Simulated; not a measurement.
Starting geometry of a relaxation of a model of amorphous Al₂₈O₄₇P₂, as a machine-learned potential (CHGNet) left it. It is a model cell: composition and starting density were chosen by hand, and all elements were melted together.

```yaml
crystal:
  lattice:
    - [9.52675, 0.00000, 0.00000]
    - [0.00000, 9.52675, 0.00000]
    - [0.00000, 0.00000, 9.52675]
  atoms:
    - { symbol: Al, position: [0.69764, 0.95187, 0.61551] }
    - { symbol: Al, position: [0.25270, 0.30301, 0.11177] }
    - { symbol: Al, position: [0.22820, 0.36733, 0.57183] }
    - { symbol: Al, position: [0.45271, 0.96469, 0.45038] }
    - { symbol: Al, position: [0.93238, 0.38695, 0.23251] }
    - { symbol: Al, position: [0.36628, 0.99506, 0.95856] }
    - { symbol: Al, position: [0.92695, 0.59274, 0.51693] }
    - { symbol: Al, position: [0.94262, 0.11894, 0.79085] }
    - { symbol: Al, position: [0.47273, 0.28191, 0.36454] }
    - { symbol: Al, position: [0.85548, 0.86648, 0.29960] }
    - { symbol: Al, position: [0.25923, 0.04641, 0.67746] }
    - { symbol: Al, position: [0.57553, 0.98774, 0.19800] }
    - { symbol: Al, position: [0.23694, 0.31833, 0.84573] }
    - { symbol: Al, position: [0.71719, 0.60853, 0.11169] }
    - { symbol: Al, position: [0.62950, 0.73106, 0.41646] }
    - { symbol: Al, position: [0.22072, 0.69429, 0.00555] }
    - { symbol: Al, position: [0.97339, 0.43611, 0.95777] }
    - { symbol: Al, position: [0.46108, 0.52900, 0.91201] }
    - { symbol: Al, position: [0.57291, 0.48383, 0.54824] }
    - { symbol: Al, position: [0.10830, 0.87684, 0.55393] }
    - { symbol: Al, position: [0.07952, 0.67600, 0.28041] }
    - { symbol: Al, position: [0.70626, 0.21436, 0.54033] }
    - { symbol: Al, position: [0.11474, 0.59956, 0.72531] }
    - { symbol: Al, position: [0.41205, 0.55828, 0.23666] }
    - { symbol: Al, position: [0.74693, 0.91320, 0.96859] }
    - { symbol: Al, position: [0.40649, 0.76211, 0.71900] }
    - { symbol: Al, position: [0.75885, 0.67536, 0.77665] }
    - { symbol: Al, position: [0.05844, 0.96527, 0.07713] }
    - { symbol: O, position: [0.71969, 0.87219, 0.77848] }
    - { symbol: O, position: [0.82653, 0.10729, 0.63271] }
    - { symbol: O, position: [0.11420, 0.10479, 0.19848] }
    - { symbol: O, position: [0.04275, 0.28753, 0.84983] }
    - { symbol: O, position: [0.93442, 0.67821, 0.69428] }
    - { symbol: O, position: [0.82808, 0.45576, 0.09632] }
    - { symbol: O, position: [0.97603, 0.53043, 0.33294] }
    - { symbol: O, position: [0.21833, 0.74501, 0.65842] }
    - { symbol: O, position: [0.50150, 0.59042, 0.39576] }
    - { symbol: O, position: [0.47127, 0.10903, 0.29770] }
    - { symbol: O, position: [0.75884, 0.72051, 0.97073] }
    - { symbol: O, position: [0.55490, 0.60139, 0.74148] }
    - { symbol: O, position: [0.37030, 0.69580, 0.89922] }
    - { symbol: O, position: [0.78024, 0.21499, 0.87452] }
    - { symbol: O, position: [0.54360, 0.97259, 0.01640] }
    - { symbol: O, position: [0.26386, 0.47477, 0.73466] }
    - { symbol: O, position: [0.51266, 0.85372, 0.30842] }
    - { symbol: O, position: [0.31039, 0.43048, 0.98356] }
    - { symbol: O, position: [0.75302, 0.70176, 0.26603] }
    - { symbol: O, position: [0.64983, 0.33155, 0.40768] }
    - { symbol: O, position: [0.07760, 0.59963, 0.92287] }
    - { symbol: O, position: [0.76042, 0.87434, 0.45914] }
    - { symbol: O, position: [0.00875, 0.00097, 0.41230] }
    - { symbol: O, position: [0.07553, 0.36754, 0.11456] }
    - { symbol: O, position: [0.07830, 0.00326, 0.69914] }
    - { symbol: O, position: [0.92746, 0.99930, 0.94730] }
    - { symbol: O, position: [0.03177, 0.74673, 0.44550] }
    - { symbol: O, position: [0.06471, 0.47440, 0.58046] }
    - { symbol: O, position: [0.26998, 0.22275, 0.69143] }
    - { symbol: O, position: [0.57327, 0.37192, 0.91356] }
    - { symbol: O, position: [0.37886, 0.95182, 0.77988] }
    - { symbol: O, position: [0.76006, 0.97093, 0.16809] }
    - { symbol: O, position: [0.29328, 0.16892, 0.98082] }
    - { symbol: O, position: [0.27488, 0.97186, 0.50632] }
    - { symbol: O, position: [0.21823, 0.88834, 0.01955] }
    - { symbol: O, position: [0.40879, 0.37315, 0.51504] }
    - { symbol: O, position: [0.00309, 0.81915, 0.18303] }
    - { symbol: O, position: [0.53309, 0.57669, 0.09516] }
    - { symbol: O, position: [0.91315, 0.22858, 0.32723] }
    - { symbol: O, position: [0.81302, 0.47519, 0.83226] }
    - { symbol: O, position: [0.24380, 0.64588, 0.19343] }
    - { symbol: O, position: [0.66055, 0.34399, 0.67012] }
    - { symbol: O, position: [0.73401, 0.59476, 0.53191] }
    - { symbol: O, position: [0.15770, 0.23663, 0.42625] }
    - { symbol: O, position: [0.36808, 0.37282, 0.24038] }
    - { symbol: O, position: [0.57277, 0.08156, 0.54934] }
    - { symbol: O, position: [0.52040, 0.82173, 0.57290] }
    - { symbol: P, position: [0.70611, 0.34822, 0.82993] }
    - { symbol: P, position: [0.05265, 0.14331, 0.34893] }
```

All values below come from PBE, scalar-relativistic without spin-orbit coupling (plane waves to 420 eV, PAW). Sampling: the zone centre alone; Fermi-Dirac width 0.02 eV; no spin polarisation. The cell may change its shape at fixed volume.

Neighbours within Al-Al 2.66 Å, Al-O 2.26 Å, Al-P 2.51 Å, O-O 1.58 Å, O-P 2.08 Å, P-P 2.50 Å count as bonded. Two cations that share two anions don't count as bonded, nor two that share one unless they lie closer than Al-Al 2.59 Å, Al-P 2.44 Å, P-P 2.29 Å.

**Question.** What does the relaxation do?

**Answer.** The energy falls by 27 meV/atom in 12 steps, and the largest force component goes from 0.32 to 0.019 eV/Å. The cell leaves its cubic shape at fixed volume: its vectors become [8.965, -0.150, -0.039], [-0.150, 9.682, -0.212] and [-0.039, -0.212, 9.969] Å. Self-consistency was reached. Stress components of up to 0.3 GPa stay. Mean coordination at one set of cut-offs (metal atoms count anions alone where O, N, F or Cl are present): Al 4.64 to 4.64, O 2.94 to 2.94, P 4.00 to 4.00.

**Question.** How do the atoms move (Å, apart from the cell's own change and a common shift)?

**Answer.** 
```csv
atom,dx,dy,dz
Al20,-0.10,-0.36,0.53
Al19,0.14,-0.22,-0.56
O58,-0.21,0.06,-0.44
O40,0.16,0.30,0.29
Al9,-0.33,-0.21,-0.01
O51,-0.20,0.23,-0.22
O38,-0.26,-0.23,0.11
O48,-0.11,-0.33,-0.06
O37,0.06,-0.15,-0.28
O62,-0.16,-0.21,0.19
Al24,0.00,-0.17,-0.23
Al27,0.07,0.20,0.19
O70,0.16,0.07,-0.22
O67,0.07,0.26,-0.07
O36,0.11,-0.16,0.18
O39,0.15,0.20,0.08
O54,-0.06,0.21,0.14
O71,0.04,-0.10,-0.24
P76,-0.04,0.08,-0.24
Al4,-0.14,-0.19,0.06
O53,-0.03,-0.10,0.22
O42,-0.12,0.11,-0.15
Al12,-0.13,-0.12,0.13
Al14,0.09,0.20,-0.02
Al26,0.16,0.00,0.14
O65,0.11,0.12,0.12
Al21,0.08,0.17,0.07
Al10,0.03,0.16,0.12
O31,0.11,0.16,-0.03
O74,-0.14,-0.13,0.05
O33,0.07,0.17,-0.05
O35,0.18,0.06,0.00
Al25,-0.07,0.14,0.12
O73,0.00,-0.16,-0.11
Al5,0.03,0.16,-0.09
Al2,-0.05,-0.11,-0.14
O34,0.02,0.18,-0.02
Al23,0.06,-0.12,0.12
O29,0.02,0.14,0.09
O45,-0.07,-0.13,0.09
O60,-0.02,0.04,0.16
O72,0.16,-0.05,0.01
P77,0.00,0.14,-0.09
Al22,-0.07,-0.15,0.00
O44,0.11,-0.07,0.08
O52,-0.07,-0.05,-0.12
O43,-0.04,-0.02,0.14
O61,-0.02,-0.05,-0.14
Al13,0.13,-0.05,-0.03
O66,0.05,0.00,-0.13
Al28,-0.04,0.09,0.10
Al16,-0.07,0.08,0.06
O75,0.00,-0.12,0.01
O47,0.07,0.10,0.00
O64,-0.05,0.04,-0.11
Al7,0.10,0.00,-0.07
O55,0.08,0.06,0.07
O50,0.03,-0.05,0.10
Al1,-0.06,-0.08,0.06
Al18,-0.03,0.09,-0.06
Al3,0.00,-0.04,0.10
O59,0.10,0.01,0.02
O41,-0.05,0.05,0.07
O69,0.02,0.01,-0.09
Al8,-0.06,0.02,0.06
Al15,0.02,-0.06,-0.04
O63,-0.06,0.04,-0.01
O57,0.05,-0.03,-0.04
O68,0.02,0.07,0.02
O56,-0.02,-0.01,0.07
Al11,0.05,-0.03,0.03
O49,-0.04,-0.04,-0.03
Al6,-0.02,-0.01,-0.06
O30,-0.01,-0.04,0.02
O32,0.02,0.01,-0.04
O46,0.00,-0.04,0.02
Al17,-0.02,-0.04,-0.01
```
